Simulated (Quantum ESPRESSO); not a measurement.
Quantum ESPRESSO run on InSb3 (Pm-3m, 4 atoms in the cell): self-consistent single point.

Level of theory: PBEsol, GBRV 1.5 ultrasoft (PBESOL) pseudopotentials (plane waves; Quantum ESPRESSO 7.5).

```
InSb3
1.0
    4.80637     0.00000     0.00000
    0.00000     4.80637     0.00000
    0.00000     0.00000     4.80637
In Sb
1 3
Direct
  0.00000   0.00000   0.00000
  0.50000   0.00000   0.50000
  0.00000   0.50000   0.50000
  0.50000   0.50000   0.00000
```

Reference input (self-consistent single point, DFT, PBEsol, plane waves, GBRV 1.5 ultrasoft (PBESOL) pseudopotentials): ecutwfc = 40 Ry; ecutrho = 200 Ry; occupations = smearing; smearing = fermi-dirac; degauss = 0.0073499 Ry; potentials = {In: in_pbesol_v1.4.uspp.F.UPF, Sb: sb_pbesol_v1.4.uspp.F.UPF}; K_POINTS = automatic 9 9 9 0 0 0; conv_thr = 1e-09 Ry. This run's input differs from it in these lines:

```diff
@@ -14,5 +14,3 @@
   ecutrho = 200,
-  occupations = 'smearing',
-  smearing = 'fermi-dirac',
-  degauss = 0.0073499,
+  occupations = 'tetrahedra_opt',
 /
```

Output, abridged:

```
     Self-consistent Calculation

     iteration #  1     ecut=    40.00 Ry     beta= 0.70

     total energy              =    -684.85875861 Ry
     estimated scf accuracy    <       5.74425677 Ry

     iteration #  2     ecut=    40.00 Ry     beta= 0.70

     total energy              =    -686.78247709 Ry
     estimated scf accuracy    <       0.78538301 Ry

     iteration #  3     ecut=    40.00 Ry     beta= 0.70

     total energy              =    -686.93262930 Ry
     estimated scf accuracy    <       0.00588114 Ry

   [... 4 blocks of this kind left out ...]

     iteration #  8     ecut=    40.00 Ry     beta= 0.70

     total energy              =    -686.93396274 Ry
     estimated scf accuracy    <          4.0E-09 Ry

     iteration #  9     ecut=    40.00 Ry     beta= 0.70
     End of self-consistent calculation

     the Fermi energy is    10.7198 ev

!    total energy              =    -686.93396274 Ry
     estimated scf accuracy    <          3.6E-10 Ry

     convergence has been achieved in   9 iterations

     Forces acting on atoms (cartesian axes, Ry/au):

     atom    1 type  1   force =     0.00000000    0.00000000    0.00000000
   [... zero for the other atoms too ...]

     Total force =     0.000000     Total SCF correction =     0.000000

          total   stress  (Ry/bohr**3)                   (kbar)     P=      -27.91
  -0.00018972   0.00000000   0.00000000          -27.91        0.00        0.00
   0.00000000  -0.00018972   0.00000000            0.00      -27.91        0.00
   0.00000000   0.00000000  -0.00018972            0.00        0.00      -27.91

   JOB DONE.
```

The run converged in 9 iterations. Against the reference run the free energy rises by 16.1 meV/atom, because the reference's value includes the entropy term (-TS) of its Fermi-Dirac smearing and the tetrahedron method has none. The pressure stays at -2.79 GPa. The full log also holds: “c_bands:  1 eigenvalues not converged”.

The starting cell comes from a database of computed structures (which also holds hypothetical and non-ambient phases and stackings), without a prior relaxation at this level. Spin-orbit coupling is off. The run gives no clean gap (levels at the Fermi energy touch, overlap or are partly filled), which alone does not show that the compound is a metal.

Cost on one core of a shared machine: roughly 50 s.
